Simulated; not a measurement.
Take PtSe$_{2}$ in the CdI2 type structure (space group P-3m1, No. 164; layered; relaxed with 0.1 eV smearing) as the base.

```cif
data_PtSe2
_chemical_formula_sum 'Pt1 Se2'
_space_group_name_H-M_alt 'P-3m1'
_space_group_IT_number 164
_space_group_name_Hall '-P 3 2"'
_cell_length_a 3.77223
_cell_length_b 3.77223
_cell_length_c 4.82115
_cell_angle_alpha 90.000
_cell_angle_beta 90.000
_cell_angle_gamma 120.000
loop_
_atom_site_label
_atom_site_type_symbol
_atom_site_symmetry_multiplicity
_atom_site_Wyckoff_symbol
_atom_site_fract_x
_atom_site_fract_y
_atom_site_fract_z
_atom_site_occupancy
Pt1 Pt 1 a 0.00000 0.00000 0.00000 1
Se1 Se 2 d 0.33333 0.66667 0.26550 1
```

Computed with PBE-D3(BJ)/PAW, spin-orbit coupling left out.

Before the change:

| Item | Result |
|---|---|
| Pressure | 0.0 GPa |
| Band gap | zero |

Modification: the cell is scaled by 0.9850 in all directions, atoms relaxed at fixed cell.

Q: Estimate the effect on the pressure, largest internal atomic displacement, energy relative to the base and band gap.

A: The pressure (mean of the normal stresses, compression positive) goes from zero to 4.2 GPa; the largest internal atomic displacement is 0.037 Å; the energy increases by 11 meV/atom; the band gap is still zero.

The changed cell carries an imposed strain; the base is relaxed. Whether these cells are dynamically stable was not tested. The final runs are not spin-polarised. Bulk PtSe2 is a semimetal: its valence and conduction bands overlap, so the zero gap is a property of the material.
